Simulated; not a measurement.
N on the 1x1 (100) surface of rock-salt TiC (cut with top plane C + Ti), one in a 1x1 cell, started at the site 'top C'

Host crystal: rock-salt TiC, a metal or without a clear band gap (PBE).

Level of theory: PBE (plane waves to 420 eV, PAW).

Slab: 9 atoms, 6.6 Å thick at the start under the adsorbate (thin: gaps and levels are the slab's own); k 10x10x1, smearing 0.1 eV, dipole-corrected; 4 atoms held, the rest relaxed; symmetry of the start imposed; spin-polarised, no spin-orbit, no U, no dispersion correction. The starting moment vanished. At the end it is bonded to C + 4 Ti. In PBE this state lies 0.06 eV over the lowest of the starts that converged ('bridge C-Ti (span 2.2 Å)', where the adsorbate paired with a surface C atom).

| Item | Result |
|---|---|
| energy of the end state, in which the adsorbate paired with a surface C atom, against ½ N2(g) | 0.41 eV |
| work function of the top face | 6.70 eV |
| change of the work function | 2.25 eV |
| change of the step from the bottom to the top vacuum level, against the clean slab | 2.15 eV |
| energy released by relaxation | 0.97 eV |
| height of the binding atom over the mean of the host atoms within 0.3 Å of the top one | 2.412 bohr |
| magnetic moment of the cell | 0.00 μB |
| largest move of a host atom | 0.11 Å |
| cost | roughly 6 core-minutes |

A negative adsorption energy means that the adsorbate is more stable on the surface than in its reference.
